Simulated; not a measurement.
Worked example: dielectric-response calculation of BiOF (P4/nmm, 6 atoms in the cell).

Method: LDA (PW92), default PAW files made with PBE (plane waves).

```
BiOF
1.0
    3.75468     0.00000     0.00000
    0.00000     3.75468     0.00000
    0.00000     0.00000     6.21254
Bi O F
2 2 2
Direct
  0.00000   0.50000   0.79044
  0.50000   0.00000   0.20956
  0.00000   0.00000   0.00000
  0.50000   0.50000   0.00000
  0.50000   0.00000   0.65019
  0.00000   0.50000   0.34981
```

Reference input (self-consistent single point, DFT, LDA (PW92), plane waves, default PAW files made with PBE): basis.ecutwfc = 420 eV; kpoints.mp_grid.grid = 7 7 4; hamiltonian.xc = lda; hamiltonian.pseudopotentials = {kind: paw} (the program's default PAW files); scf.occupations.method = fixed. This run's input differs from it in these lines:

Input:
```diff
@@ -16,3 +16,3 @@
   mp_grid:
-    grid: [7, 7, 4]
+    grid: [5, 5, 3]
 hamiltonian:
@@ -24,6 +24,3 @@
     method: fixed
-output:
-  forces: true
-  eigenvalues: true
-  stress: true
+dielectric: {}
```

Log, with long lists cut:

```
SCF iter   1: F=—  HF=-26870.196647 eV  |F-HF|=—  |Δ(HF+E_count)|=         —  Δρ=2.03e-2  dr2=3.04e-1  ethr=1.77e-3  ⟨swp⟩=5.0  Hψ=3028  notcnv=0  defer=94
all-band conjugate gradients solve this SCF's bands
preconditioner: auto → Resta (q_TF=auto, 2.532 Å⁻¹)
SCF iter   2: F=—  HF=-26870.125067 eV  |F-HF|=—  |Δ(HF+E_count)|=   7.16e-2  Δρ=6.64e-3  dr2=1.65e-2  ethr=5.44e-4  ⟨swp⟩=2.0  Hψ=1396  notcnv=0  defer=88
   [... lines left out ...]
SCF iter   7: F=—  HF=-26870.119724 eV  |F-HF|=—  |Δ(HF+E_count)|=   2.10e-6  Δρ=1.60e-5  dr2=2.03e-7  ethr=3.67e-9  ⟨swp⟩=1.9  Hψ=960  notcnv=0  defer=37
SCF iter   8: F=—  HF=-26870.119724 eV  |F-HF|=—  |Δ(HF+E_count)|=   3.20e-8  Δρ=2.02e-6  dr2=5.37e-9  ethr=3.62e-10  ⟨swp⟩=2.4  Hψ=1191  notcnv=0  defer=37
SCF iter   9: F=—  HF=-26870.119724 eV  |F-HF|=—  |Δ(HF+E_count)|=   1.83e-9  Δρ=5.60e-7  dr2=2.68e-10  ethr=9.60e-12  ⟨swp⟩=2.0  Hψ=1109  notcnv=0  defer=37
SCF iter  10: F=-26870.119724 eV  HF=-26870.119724 eV  |F-HF|=3.64e-12  |Δ(HF+E_count)|=  5.82e-11  Δρ=8.63e-8  dr2=7.39e-12  ethr=1.00e-12  ⟨swp⟩=8.7  Hψ=2849  notcnv=0
SCF 1 converged in 10 iterations: F = -26870.119724 eV  dr2 = 7.39e-12
DFPT response loops at Γ: preconditioner auto → Resta (q_TF=auto, 2.532 Å⁻¹)  ε∞=4.3 (no band partly filled) …
── the response to a field inside a basis, on 6×6×4 k-points: an SCF that follows is theirs, and a resumed run solves both again ──
Crystal: 6 atoms, lattice volume = 87.582 Å³
Bands: 29, of which v1, the nominal top of the filled ones, is band 28 counted from 1 (27 counted from 0)
k-points: 12 of 144
Initial density: handed on by an earlier stage of this run
Initial wavefunctions: pseudopotential atomic-orbital guess (no wavefunctions were taken with the density)
Eigensolver: Dense (12 Hₖ)
   [... lines left out ...]
Free energy (F): -26870.119724 eV
Fermi energy:    8.268378 eV
   [... lines left out ...]
         0.00000   -0.00000   -1.87385
    site 5:
        -1.76328    0.00000    0.00000
         0.00000   -1.76328    0.00000
        -0.00000    0.00000   -1.87385
  Z* charge neutrality: 3.870e-3 e pre-enforcement
  solved inside a basis spanned on kpoints, on 6×6×4 k-points, its susceptibility summed on 10×10×6: ε∞ is read to err by 1.4e-2, Z* by 1.9e-2 e (field_mesh …
```

The run took 15 SCF iterations in all: 10 for the ground state on the 5×5×3 mesh, the rest for a second SCF on the response's 6×6×4 mesh.

Summary of the result:
```
Item                                                                                                                                    Result
----------------------------------------------------------------------------------------  ----------------------------------------------------
Free energy E − TS (on the zero of these files)                                                                                 -26870.1197 eV
Top of the valence band (on the code's own zero)                                                                                       8.27 eV
Gap on the k-point mesh                                                                                                                3.31 eV
ε∞, solved on 6×6×4 k-points, its susceptibility summed on 10×10×6 (xx, yy, zz)                                               5.34, 5.34, 4.43
Born charges on 6×6×4 (mean of the diagonal, e)                                           Bi 4.28, Bi 4.28, O -2.48, O -2.48, F -1.80, F -1.80
```

The gap is read only at the points of the 5×5×3 mesh, which misses the band edges, so it is too wide: the reference input's 7×7×4 mesh gives 3.08 eV.

The starting cell comes from a database of computed structures (which also holds hypothetical and non-ambient phases and stackings), without a prior relaxation at this level. Its lattice was rescaled by up to half a per cent. Spin-orbit coupling is off.

Cost on one core of a shared machine: roughly 50 s.
